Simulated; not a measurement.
Starting geometry of a relaxation of a model of amorphous zirconia (Zr36O72), as a machine-learned potential (CHGNet) and a short ab initio anneal left it, thermal displacements included (the thermostat lags, so the frame can be far hotter than the set 300 K). It is a model cell: composition and starting density were chosen by hand, and all elements were melted together.

```yaml
crystal:
  lattice:
    - [11.14505, 0.00000, 0.00000]
    - [0.00000, 11.14505, 0.00000]
    - [0.00000, 0.00000, 11.14505]
  atoms:
    - { symbol: Zr, position: [0.81188, 0.51496, 0.69541] }
    - { symbol: Zr, position: [0.02937, 0.46488, 0.86834] }
    - { symbol: Zr, position: [0.13870, 0.50890, 0.56418] }
    - { symbol: Zr, position: [0.21904, 0.17847, 0.54005] }
    - { symbol: Zr, position: [0.62505, 0.79588, 0.65662] }
    - { symbol: Zr, position: [0.75568, 0.68868, 0.44183] }
    - { symbol: Zr, position: [0.45673, 0.16400, 0.33424] }
    - { symbol: Zr, position: [0.83857, 0.25169, 0.99182] }
    - { symbol: Zr, position: [0.70139, 0.87373, 0.94787] }
    - { symbol: Zr, position: [0.20919, 0.29009, 0.09832] }
    - { symbol: Zr, position: [0.64517, 0.06656, 0.54961] }
    - { symbol: Zr, position: [0.99892, 0.48512, 0.19377] }
    - { symbol: Zr, position: [0.32307, 0.87654, 0.53125] }
    - { symbol: Zr, position: [0.09805, 0.00346, 0.99234] }
    - { symbol: Zr, position: [0.94303, 0.06597, 0.77625] }
    - { symbol: Zr, position: [0.30584, 0.41754, 0.82010] }
    - { symbol: Zr, position: [0.68808, 0.35180, 0.39556] }
    - { symbol: Zr, position: [0.94085, 0.17299, 0.26707] }
    - { symbol: Zr, position: [0.46470, 0.34829, 0.60121] }
    - { symbol: Zr, position: [0.70431, 0.01784, 0.19739] }
    - { symbol: Zr, position: [0.42372, 0.62424, 0.47141] }
    - { symbol: Zr, position: [0.46010, 0.79436, 0.21697] }
    - { symbol: Zr, position: [0.28765, 0.56488, 0.17459] }
    - { symbol: Zr, position: [0.72506, 0.56612, 0.16097] }
    - { symbol: Zr, position: [0.33835, 0.78296, 0.89940] }
    - { symbol: Zr, position: [0.45689, 0.01835, 0.02774] }
    - { symbol: Zr, position: [0.91731, 0.94928, 0.49022] }
    - { symbol: Zr, position: [0.28933, 0.11778, 0.81565] }
    - { symbol: Zr, position: [0.09817, 0.71182, 0.37545] }
    - { symbol: Zr, position: [0.93068, 0.27323, 0.56178] }
    - { symbol: Zr, position: [0.55074, 0.60494, 0.92078] }
    - { symbol: Zr, position: [0.02376, 0.75153, 0.74553] }
    - { symbol: Zr, position: [0.95818, 0.78652, 0.09441] }
    - { symbol: Zr, position: [0.50245, 0.31804, 0.08729] }
    - { symbol: Zr, position: [0.21598, 0.96317, 0.25425] }
    - { symbol: Zr, position: [0.60924, 0.19312, 0.83277] }
    - { symbol: O, position: [0.12801, 0.32104, 0.51459] }
    - { symbol: O, position: [0.16549, 0.33297, 0.92113] }
    - { symbol: O, position: [0.38981, 0.98805, 0.19007] }
    - { symbol: O, position: [0.52869, 0.81698, 0.87248] }
    - { symbol: O, position: [0.00700, 0.30625, 0.11563] }
    - { symbol: O, position: [0.01579, 0.55273, 0.40380] }
    - { symbol: O, position: [0.89191, 0.37111, 0.88429] }
    - { symbol: O, position: [0.12318, 0.12242, 0.22626] }
    - { symbol: O, position: [0.70842, 0.68504, 0.00274] }
    - { symbol: O, position: [0.03526, 0.91950, 0.16689] }
    - { symbol: O, position: [0.83321, 0.43300, 0.13974] }
    - { symbol: O, position: [0.10246, 0.65104, 0.19865] }
    - { symbol: O, position: [0.59381, 0.68610, 0.51894] }
    - { symbol: O, position: [0.20296, 0.77152, 0.80067] }
    - { symbol: O, position: [0.82453, 0.09382, 0.60595] }
    - { symbol: O, position: [0.28668, 0.25519, 0.68539] }
    - { symbol: O, position: [0.78123, 0.34124, 0.60582] }
    - { symbol: O, position: [0.98088, 0.91652, 0.66591] }
    - { symbol: O, position: [0.62392, 0.04836, 0.95032] }
    - { symbol: O, position: [0.73335, 0.88981, 0.50622] }
    - { symbol: O, position: [0.13622, 0.01667, 0.82730] }
    - { symbol: O, position: [0.37911, 0.24854, 0.46781] }
    - { symbol: O, position: [0.44656, 0.19706, 0.93810] }
    - { symbol: O, position: [0.06040, 0.67677, 0.59346] }
    - { symbol: O, position: [0.30967, 0.04389, 0.39442] }
    - { symbol: O, position: [0.41756, 0.60120, 0.28208] }
    - { symbol: O, position: [0.73809, 0.52595, 0.35719] }
    - { symbol: O, position: [0.18066, 0.42069, 0.23486] }
    - { symbol: O, position: [0.57880, 0.89178, 0.09858] }
    - { symbol: O, position: [0.63975, 0.62223, 0.76177] }
    - { symbol: O, position: [0.25539, 0.77746, 0.22336] }
    - { symbol: O, position: [0.16524, 0.50448, 0.74839] }
    - { symbol: O, position: [0.49147, 0.39763, 0.79205] }
    - { symbol: O, position: [0.76575, 0.87131, 0.77176] }
    - { symbol: O, position: [0.25045, 0.11726, 0.99650] }
    - { symbol: O, position: [0.35526, 0.72467, 0.60524] }
    - { symbol: O, position: [0.01699, 0.20781, 0.71235] }
    - { symbol: O, position: [0.78442, 0.18522, 0.15692] }
    - { symbol: O, position: [0.37975, 0.60316, 0.84823] }
    - { symbol: O, position: [0.40970, 0.68344, 0.08043] }
    - { symbol: O, position: [0.33548, 0.43672, 0.03394] }
    - { symbol: O, position: [0.34414, 0.25475, 0.20087] }
    - { symbol: O, position: [0.88627, 0.31686, 0.37306] }
    - { symbol: O, position: [0.96330, 0.44435, 0.64241] }
    - { symbol: O, position: [0.23277, 0.58810, 0.43533] }
    - { symbol: O, position: [0.57272, 0.49505, 0.08048] }
    - { symbol: O, position: [0.39677, 0.99230, 0.85680] }
    - { symbol: O, position: [0.27003, 0.01318, 0.64798] }
    - { symbol: O, position: [0.57883, 0.33226, 0.25823] }
    - { symbol: O, position: [0.16301, 0.88116, 0.45006] }
    - { symbol: O, position: [0.55365, 0.43418, 0.48234] }
    - { symbol: O, position: [0.60223, 0.01753, 0.37139] }
    - { symbol: O, position: [0.80976, 0.65459, 0.61048] }
    - { symbol: O, position: [0.53981, 0.13913, 0.15585] }
    - { symbol: O, position: [0.52265, 0.93743, 0.60989] }
    - { symbol: O, position: [0.01080, 0.11858, 0.44911] }
    - { symbol: O, position: [0.97279, 0.84178, 0.90934] }
    - { symbol: O, position: [0.85124, 0.01823, 0.32846] }
    - { symbol: O, position: [0.57646, 0.22864, 0.46765] }
    - { symbol: O, position: [0.24840, 0.88688, 0.00983] }
    - { symbol: O, position: [0.94679, 0.10884, 0.96135] }
    - { symbol: O, position: [0.53649, 0.17396, 0.67353] }
    - { symbol: O, position: [0.89058, 0.64854, 0.19326] }
    - { symbol: O, position: [0.78249, 0.16044, 0.82212] }
    - { symbol: O, position: [0.92054, 0.79069, 0.41833] }
    - { symbol: O, position: [0.81267, 0.90470, 0.08668] }
    - { symbol: O, position: [0.41325, 0.79906, 0.40098] }
    - { symbol: O, position: [0.34651, 0.47350, 0.60197] }
    - { symbol: O, position: [0.64495, 0.72187, 0.25141] }
    - { symbol: O, position: [0.03924, 0.55683, 0.02197] }
    - { symbol: O, position: [0.66893, 0.29839, 0.95821] }
    - { symbol: O, position: [0.91967, 0.60988, 0.80911] }
```

Computed with PBE, scalar-relativistic without spin-orbit coupling (plane waves to 420 eV, PAW). Sampling: the zone centre alone; Fermi-Dirac width 0.02 eV; no spin polarisation. The cell may change its volume, not its shape.

Cut-offs for bonds: Zr-Zr 3.41 Å, Zr-O 2.92 Å, O-O 1.58 Å. Two cations that share two anions don't count as bonded, nor two that share one unless they lie closer than Zr-Zr 3.32 Å.

Question: What does the relaxation do?

Answer: The energy falls by 189 meV/atom in 44 steps, and the largest force component goes from 3.78 to 0.012 eV/Å. The run converged. The volume changes by +0.9 %, to 1396.2 Å³ (the energy change holds a step of up to some meV/atom where a fresh plane-wave basis is taken at the new cell). Stress components of up to 0.8 GPa stay. Mean coordination at one set of cut-offs (metal atoms count anions alone where O, N, F or Cl are present): Zr 6.53 to 6.56, O 3.26 to 3.28.

Question: Which 12 atoms move most, and how (Å, apart from the cell's own change and a common shift)?

Answer: 
| atom | dx | dy | dz |
|---|---|---|---|
| O105 | 0.39 | 1.38 | 0.41 |
| O72 | 1.31 | -0.23 | 0.57 |
| O76 | -1.37 | -0.01 | -0.23 |
| Zr13 | 0.60 | -0.02 | 1.25 |
| Zr22 | 0.37 | 0.42 | 1.14 |
| O103 | -0.43 | 0.15 | 0.85 |
| O88 | -0.77 | -0.22 | 0.44 |
| O40 | -0.17 | -0.75 | 0.33 |
| O77 | 0.16 | -0.76 | -0.31 |
| O86 | -0.70 | 0.38 | -0.25 |
| O49 | -0.05 | 0.42 | -0.69 |
| Zr23 | -0.15 | 0.63 | 0.49 |
